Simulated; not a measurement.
Slab thickness and the (110) surface of diamond: the same face, mesh and vacuum, all atoms relaxed in the 1x1 cell under the symmetry of the ideal cut; the real face may buckle or reconstruct.

Calculation: PBE (plane waves to 420 eV, PAW).

```json
[
 {"atoms": "14", "thickness (Å)": "7.2", "γ (J/m²)": "5.16", "ionisation potential, top face (eV)": "___", "rough cost": "very roughly 50 core-seconds"},
 {"atoms": "16", "thickness (Å)": "8.5", "γ (J/m²)": "5.16", "ionisation potential, top face (eV)": "6.23", "rough cost": "roughly 60 core-seconds"},
 {"atoms": "18", "thickness (Å)": "9.8", "γ (J/m²)": "5.16", "ionisation potential, top face (eV)": "6.19", "rough cost": "very roughly 70 core-seconds"},
 {"atoms": "20", "thickness (Å)": "11.0", "γ (J/m²)": "5.16", "ionisation potential, top face (eV)": "6.23", "rough cost": "about 3.0 core-minutes (a rough figure)"},
 {"atoms": "22", "thickness (Å)": "12.3", "γ (J/m²)": "5.16", "ionisation potential, top face (eV)": "6.24", "rough cost": "about 100 core-seconds (a rough figure)"},
 {"atoms": "24", "thickness (Å)": "13.5", "γ (J/m²)": "5.16", "ionisation potential, top face (eV)": "6.24", "rough cost": "about 2.1 core-minutes (a rough figure)"},
 {"atoms": "28", "thickness (Å)": "16.1", "γ (J/m²)": "5.16", "ionisation potential, top face (eV)": "6.24", "rough cost": "about 2.5 core-minutes (a rough figure)"}
]
```

Question: Fill in the missing entries.

Answer: 
- 14, ionisation potential, top face (eV): 6.21
